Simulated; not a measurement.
Cubic perovskite CsCaF₃ was calculated with B3LYP (VWN-RPA form) (PAW).

Input:

Input:
```yaml
crystal:
  lattice:
    - [4.5785297594, 0.0, 0.0]
    - [0.0, 4.5785297594, 0.0]
    - [0.0, 0.0, 4.5785297594]
  atoms:
    - { symbol: Cs, position: [0.0, 0.0, 0.0] }
    - { symbol: Ca, position: [0.5, 0.5, 0.5] }
    - { symbol: F, position: [0.5, 0.0, 0.5] }
    - { symbol: F, position: [0.0, 0.5, 0.5] }
    - { symbol: F, position: [0.5, 0.5, 0.0] }
basis:
  ecutwfc: 460
  ecutrho_ratio: 4
  xc_grid: 2
kpoints:
  mp_grid: { grid: [6, 6, 6] }
hamiltonian:
  xc: b3lyp
  dispersion: none
  pseudopotentials: { kind: paw }
scf:
  occupations: { method: fermi_dirac, width: 0.01 }
  convergence: { dr2_threshold: 0.0000000005 }
output:
  forces: true
  stress: true
  eigenvalues: true
```

From the output:

```
WARN output.stress: scf.exx.energy_threshold = 1e-6 eV is looser than the 5e-8 eV advised for a stress under a hybrid functional (1e-8 eV for each atom of the …
Crystal: 5 atoms, lattice volume = 95.979 Å³
Basis set: ecut = 460 eV, 2109 PW (Γ), exchange–correlation on 72×72×72 points (8 copies of the dense FFT grid, shifted against one another)
Bands: 25, of which v1, the nominal top of the filled ones, is band 20 counted from 1 (19 counted from 0)
Symmetry: 48 space group operations
Space group: Pm-3m (ITA 221), of the structure as read, at distance tolerance 4.6e-5 Å
k-points: 20 of 216
Functional: x = 0.1 slater + 0.9 b88, c = 0.19 vwn_rpa + 0.81 lyp, warm-up for x = 0.08 slater + 0.72 b88 + 0.2 exact, c = 0.19 vwn_rpa + 0.81 lyp
SCF iter   1: F=—  HF=-9946.746838 eV  |F-HF|=—  |Δ(HF+E_count)|=         —  Δρ=8.48e-3  dr2=2.89e-2
SCF iter   2: F=—  HF=-9946.742259 eV  |F-HF|=—  |Δ(HF+E_count)|=   4.58e-3  Δρ=4.13e-3  dr2=1.21e-2
  ...
Crystal: 5 atoms, lattice volume = 95.979 Å³
Initial density: handed on by an earlier stage of this run
Functional: x = 0.08 slater + 0.72 b88 + 0.2 exact, c = 0.19 vwn_rpa + 0.81 lyp
Crystal: 5 atoms, lattice volume = 95.979 Å³
SCF iter   5: F=—  HF=-9952.107634 eV  |F-HF|=—  |Δ(HF+E_count)|=   4.08e-9  Δρ=1.04e-6  dr2=5.94e-10
SCF iter   6: F=-9952.107634 eV  HF=-9952.107634 eV  |F-HF|=1.09e-11  |Δ(HF+E_count)|=  1.87e-10  Δρ=1.57e-7  dr2=1.81e-11
SCF 3 converged in 6 iterations: F = -9952.107634 eV  dr2 = 1.81e-11
Free energy (F): -9952.107634 eV
Internal energy: -9952.107634 eV  (E = F + TS)
E sigma→0 (E₀):  -9952.107634 eV
Fermi energy:    5.369325 eV
--- Forces (eV/Å), atoms counted from 1 ---
  atom   1  Cs    -0.00000000     0.00000000    -0.00000000
  atom   2  Ca     0.00000000    -0.00000000     0.00000000
  atom   3  F      0.00000000    -0.00000000    -0.00000000
  atom   4  F      0.00000000     0.00000000    -0.00000000
  atom   5  F      0.00000000    -0.00000000    -0.00000000
--- Stress (GPa, compression-positive) ---
        0.000225       0.000000       0.000000
       -0.000000       0.000225       0.000000
        0.000000       0.000000       0.000225
  P = ⅓ Tr σ = 0.0002 GPa (0.002 kbar)
```

The PAW data were made under PBE.

Note: the relaxation could not lower the start's symmetry, so the cell can be a saddle point above a distorted one.

The result took roughly 3 core-minutes.

The program is an electronic-structure code.
